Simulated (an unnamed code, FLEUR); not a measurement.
A FLEUR input for a self-consistent single point of BaMg3 (Pmm2, 4 atoms in the cell) (DFT, PBEsol, all-electron FLAPW (FLEUR), scalar-relativistic valence):

Input of the input generator:

```
scf BaMg3
&input film=f /
6.8661309012 0.0000000000 0.0000000000
0.0000000000 9.8262281384 0.0000000000
0.0000000000 0.0000000000 12.6938251716
1.0
1.0 1.0 1.0

4
56 0.0000000000 0.0000000000 0.1593400000
12 0.5000000000 0.0000000000 0.6590000000
12 0.5000000000 0.5000000000 0.4054500000
12 0.0000000000 0.5000000000 0.7762000000

&comp jspins=1 /
&exco xctyp='PBEs' /
&kpt div1=7 div2=5 div3=4 gamma=t /
&end /
```

```xml
<?xml version="1.0" encoding="UTF-8" standalone="no"?>
<fleurInput fleurInputVersion="0.39">
   <comment>
      scf BaMg3                                                                                           
   </comment>
   <calculationSetup>
      <cutoffs Kmax="3.8" Gmax="15.2" GmaxXC="15.2" numbands="0"/>
      <scfLoop itmax="100" minDistance="0.00001" maxIterBroyd="25" imix="Anderson" alpha="0.05" precondParam="0.0" spinf="2.0"/>
      <coreElectrons ctail="T" frcor="F" kcrel="0" coretail_lmax="0"/>
      <xcFunctional name="PBEs" relativisticCorrections="F"/>
      <magnetism jspins="1"/>
      <soc l_soc="F" theta="0.0" phi="0.0" spav="F"/>
      <expertModes spex="0" secvar="F"/>
      <geometryOptimization l_f="T" forcealpha="1.0" forcemix="BFGS" epsdisp="0.00001" epsforce="0.00001"/>
      <ldaU l_linMix="F" mixParam="0.05" spinf="1.0"/>
   </calculationSetup>
   <cell>
      <bzIntegration valenceElectrons="40.0" mode="gauss" fermiSmearingEnergy="0.00367493">
         <kPointListSelection listName="default-1"/>
         <!-- k-points included here -->
         <xi:include xmlns:xi="http://www.w3.org/2001/XInclude" href="kpts.xml"> </xi:include>
      </bzIntegration>
      <!-- symmetry operations included here -->
      <xi:include xmlns:xi="http://www.w3.org/2001/XInclude" href="sym.xml"> </xi:include>
      <bulkLattice scale="1.0">
         <bravaisMatrix>
            <row-1>    6.8661309012000000     0.0000000000000000     0.0000000000000000</row-1>
            <row-2>    0.0000000000000000     9.8262281383999994     0.0000000000000000</row-2>
            <row-3>    0.0000000000000000     0.0000000000000000    12.6938251716000003</row-3>
         </bravaisMatrix>
      </bulkLattice>
   </cell>
   <atomSpecies>
      <species name="Barium (Ba)" element="Ba" atomicNumber="56">
         <mtSphere radius="2.68" gridPoints="925" logIncrement="0.014"/>
         <atomicCutoffs lmax="10" lnonsphr="8"/>
         <electronConfig flipSpins="F">
            <coreConfig>(1s1/2) (2s1/2) (2p1/2) (2p3/2) (3s1/2) (3p1/2) (3p3/2) (4s1/2) (3d3/2) (3d5/2) (4p1/2) (4p3/2) (4d3/2) (4d5/2)</coreConfig>
            <valenceConfig>(5s1/2) (5p1/2) (5p3/2) (6s1/2)</valenceConfig>
         </electronConfig>
         <energyParameters s="6" p="6" d="5" f="4"/>
         <lo type="SCLO" l="0" n="5" eDeriv="0"/>
         <lo type="SCLO" l="1" n="5" eDeriv="0"/>
      </species>
      <species name="Magnesium (Mg)" element="Mg" atomicNumber="12">
         <mtSphere radius="2.68" gridPoints="925" logIncrement="0.013"/>
         <atomicCutoffs lmax="10" lnonsphr="8"/>
         <electronConfig flipSpins="F">
            <coreConfig>(1s1/2)</coreConfig>
            <valenceConfig>(2s1/2) (2p1/2) (2p3/2) (3s1/2)</valenceConfig>
         </electronConfig>
         <energyParameters s="3" p="3" d="3" f="4"/>
         <lo type="SCLO" l="0" n="2" eDeriv="0"/>
         <lo type="SCLO" l="1" n="2" eDeriv="0"/>
      </species>
   </atomSpecies>
   <atomGroups>
      <atomGroup species="Barium (Ba)">
         <relPos label="                   1">.0000000000 .0000000000 .1593400000</relPos>
         <force calculate="T" relaxXYZ="TTT"/>
      </atomGroup>
      <atomGroup species="Magnesium (Mg)">
         <relPos label="                   2">1.000/2.000 .0000000000 -.3410000000</relPos>
         <force calculate="T" relaxXYZ="TTT"/>
      </atomGroup>
      <atomGroup species="Magnesium (Mg)">
         <relPos label="                   3">1.000/2.000 1.000/2.000 .4054500000</relPos>
         <force calculate="T" relaxXYZ="TTT"/>
      </atomGroup>
      <atomGroup species="Magnesium (Mg)">
         <relPos label="                   4">.0000000000 1.000/2.000 -.2238000000</relPos>
         <force calculate="T" relaxXYZ="TTT"/>
      </atomGroup>
   </atomGroups>
   <output dos="F" band="F" slice="F">
      <checks vchk="F" cdinf="F"/>
      <bandDOS minEnergy="-.5*Htr" maxEnergy="0.5*Htr" sigma="0.015" storeEVData="T"/>
      <vacuumDOS vacdos="F" integ="F" star="F" nstars="0" locx1="0.0" locy1="0.0" locx2="0.0" locy2="0.0" nstm="0" tworkf="0.0"/>
      <unfoldingBand unfoldBand="F" supercellX="1" supercellY="1" supercellZ="1"/>
      <plotting iplot="0" polar="F">
         <plot TwoD="T" vec1="  1.0  0.0  0.0" vec2="  0.0  1.0  0.0" vec3="  0.0  0.0  1.0" zero="  0.0  0.0  0.0" file="plot"/>
      </plotting>
      <chargeDensitySlicing numkpt="0" minEigenval="0.0" maxEigenval="0.0" nnne="0" pallst="F"/>
      <specialOutput eonly="F"/>
      <magneticCircularDichroism mcd="F" energyLo="-10.0" energyUp="0.0"/>
   </output>
  <!-- We include the file relax.xml here to enable relaxations (see documentation) -->
  <xi:include xmlns:xi="http://www.w3.org/2001/XInclude" href="relax.xml"> <xi:fallback/> </xi:include>
</fleurInput>
```

Task: Give the unnamed-code input for the same structure, mesh, smearing and functional.

Result: One input that does it (others would too):

Unnamed-code input:
```yaml
crystal:
  lattice:
    - [3.633400, 0.000000, 0.000000]
    - [0.000000, 5.199816, 0.000000]
    - [0.000000, 0.000000, 6.717283]
  atoms:
    - { symbol: Ba, position: [0.000000, 0.000000, 0.159340] }
    - { symbol: Mg, position: [0.500000, 0.000000, 0.659000] }
    - { symbol: Mg, position: [0.500000, 0.500000, 0.405450] }
    - { symbol: Mg, position: [0.000000, 0.500000, 0.776200] }
kpoints:
  mp_grid: { grid: [7, 5, 4] }
hamiltonian:
  xc: pbesol
  pseudopotentials: { paw: { folder: ./paw }, kind: paw }
scf:
  occupations: { method: gaussian, width: 0.1 eV }
output:
  forces: true
  eigenvalues: true
  stress: true
```

Basis, cutoffs, solver keys and any potentials are the target program's own. This input uses DFT, PBEsol, plane waves, PAW files made with PBE.

The starting cell comes from a database of computed structures (which also holds hypothetical and non-ambient phases and stackings), without a prior relaxation at this level. Its lattice was rescaled by a random factor within 2.5 % of one.
